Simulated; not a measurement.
Band-edge transport in semiconductors and insulators: Si (P6_3/mmc) under several functionals (unnamed code with spin-orbit coupling). The PBE cell:

```xyz
4
Lattice="3.8516 0.0000 0.0000 -1.9258 3.3356 0.0000 0.0000 0.0000 6.3641" Properties=species:S:1:pos:R:3 pbc="T T T"
Si     0.0000     2.2237     0.4004
Si     1.9258     1.1119     5.9638
Si     1.9258     1.1119     3.5825
Si     0.0000     2.2237     2.7817
```

| Functional | cell relaxed with | volume (Å³/atom) | band gap | electron conductivity mass | hole conductivity mass | Seebeck coefficient, n-type 1e19 cm⁻³ |
|---|---|---|---|---|---|---|
| PBE | PBE | 20.44 | 0.44 eV | 0.29 mₑ | 0.46 mₑ | -310 μV/K |
| PBEsol | PBEsol | 20.03 | 0.28 eV | 0.28 mₑ | 0.45 mₑ | -305 μV/K |
| r2SCAN | r2SCAN | 20.16 | … | … | … | … |

Problem. Given the cheaper levels, estimate the r2SCAN row.

Solution. 
- r2SCAN, band gap: 0.59 eV
- r2SCAN, electron conductivity mass: 0.28 mₑ
- r2SCAN, hole conductivity mass: 0.43 mₑ
- r2SCAN, Seebeck coefficient, n-type 1e19 cm⁻³: -305 μV/K

For the band gap, PBE gives 0.44 eV and r2SCAN 0.59 eV: PBE lies 26 % below.

The PBE and r2SCAN rows stand on cells whose volumes differ by 1.4 %, so the difference holds the effect of the cell as well as that of the functional.

Masses are for dilute carriers at 300 K, harmonic means over directions unless an axis is named. Seebeck coefficients are for the stated density at 300 K, with one relaxation time for all states and whether or not that doping can be reached.

Si (P6_3/mmc) is not the form stable at room temperature and pressure; it is a metastable, high-pressure, high- or low-temperature or hypothetical form.
